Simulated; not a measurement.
ZnS: response to strain

Take ZnS in the wurtzite structure (space group P6_3mc, No. 186) as the base.

```xyz
4
Lattice="3.7383 0.0000 0.0000 -1.8691 3.2374 0.0000 0.0000 0.0000 6.1429" Properties=species:S:1:pos:R:3 pbc="T T T"
Zn     0.0000     2.1583     0.0036
Zn     1.8691     1.0791     3.0751
S      0.0000     2.1583     2.2999
S      1.8691     1.0791     5.3714
```

Cartesian axes are those of the cell as printed.

Strains are applied to the cell and any free atomic positions relax.

Computed with plane-wave PAW DFT at the LDA level (unnamed code 420 eV), without spin-orbit coupling.

Notes on the quantities. energy relative to the base: free energy F.

| variant | largest internal atomic displacement | hole mass | energy relative to the base | electron mass |
|---|---|---|---|---|
| base | – | – | 0 meV/atom | 0.15 mₑ along c, 0.18 mₑ across (at Γ) |
| uniaxial strain ε_xx = −3.00 % | 0.027 Å | 0.17 mₑ along x, 1.5 mₑ across (at Γ) | +7.4 meV/atom | 0.15 mₑ along z, 0.19 mₑ across (at Γ) |
| uniaxial strain ε_xx = −2.40 % | 0.022 Å | 0.17 mₑ along x, 1.6 mₑ across (at Γ) | +4.7 meV/atom | 0.15 mₑ along z, 0.19 mₑ across (at Γ) |
| uniaxial strain ε_xx = −1.80 % | 0.016 Å | – | +2.6 meV/atom | 0.15 mₑ along z, 0.19 mₑ across (at Γ) |
| uniaxial strain ε_xx = −1.20 % | – | 0.17 mₑ along x, 1.5 mₑ across (at Γ) | … | 0.15 mₑ along z, 0.18 mₑ across (at Γ) |
| uniaxial strain ε_xx = −0.60 % | – | 0.17 mₑ along x, 1.7 mₑ across (at Γ) | +0.3 meV/atom | 0.15 mₑ along z, 0.18 mₑ across (at Γ) |

Q: Complete the table.

A: 
- uniaxial strain ε_xx = −1.20 %, energy relative to the base: +1.2 meV/atom

The levels and masses belong to the bands next to the band gap. Effective masses come from finite differences of ±0.01 Å⁻¹. Stability against distortions was not tested.
